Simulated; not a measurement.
Formation energies of neutral defects against the elements (graphite for carbon, diatomic gases, S8), in hcp Ru (eV), each at one geometry relaxed with PBE and evaluated with PBE, r2SCAN. Details: 48-site cell; 4×4×4 shifted k-points; no spin–orbit coupling; no Hubbard U; energies good to tenths of an eV; the relaxation kept the symmetry of the starting site; flagged in the runs: for some of the defects a host that isn't quite at rest in this cell.

```
defect               PBE  r2SCAN
-----------------  -----  ------
Ta on the Ru site  -0.66   -0.89
Re on the Ru site  -0.27   -0.33
Nb on the Ru site  -0.48   -0.69
Al on the Ru site  -0.57   -0.67
Sc on the Ru site  -0.09   -0.35
W on the Ru site   -0.24   -0.29
Ti on the Ru site  -0.94   -1.11
P on the Ru site    0.43    0.49
Ru vacancy          2.78    3.00
```

PBE less r2SCAN: over the 9 rows with both numbers (drawn at random from the settled rows of this host; unsettled states are left out), mean 0.09 eV, median 0.10 eV, mean size 0.15 eV, from -0.22 to 0.26 eV.
